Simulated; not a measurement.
The structure below was relaxed with the program, PBEsol, PAW, cutoff 420 eV, no spin-orbit coupling.

```xyz
2
Lattice="2.4620 0.0000 0.0000 0.0000 2.4620 0.0000 0.0000 0.0000 2.4620" Properties=species:S:1:pos:R:3 pbc="T T T"
B      0.0000     0.0000     0.0000
Fe     1.2310     1.2310     1.2310
```

Question: Find the space group and the Wyckoff positions.

Answer: Space group Pm-3m (No. 221); a = 2.462 Å, b = 2.462 Å, c = 2.462 Å, α = 90.00°, β = 90.00°, γ = 90.00°

```json
[
 {"atom": "B", "site": "1a", "symmetry": "m-3m", "x": "0.0000", "y": "0.0000", "z": "0.0000"},
 {"atom": "Fe", "site": "1b", "symmetry": "m-3m", "x": "0.5000", "y": "0.5000", "z": "0.5000"}
]
```

Question: Describe the coordination.

Answer: The crystal has 2 atoms in its conventional cell. Conventional cell: a = 2.462 Å, b = 2.462 Å, c = 2.462 Å, α = 90.00°, β = 90.00°, γ = 90.00°. B sees 8 Fe at 2.132 Å (cubic). Fe is coordinated by 8 B at 2.132 Å and 6 Fe at 2.462 Å. (Neighbours: up to the widest gap in distance over summed covalent radii, below 1.35, at either atom; cation-cation and far metal-metal contacts left out.)

No phonon test of stability was made. Seeded moments were not kept for Al → B. The final runs are not spin-polarised. An odd electron count without spin: FeB. The cell was made from AlFe by this change: Al → B; the result is a hypothetical phase, not in the database extracts checked.
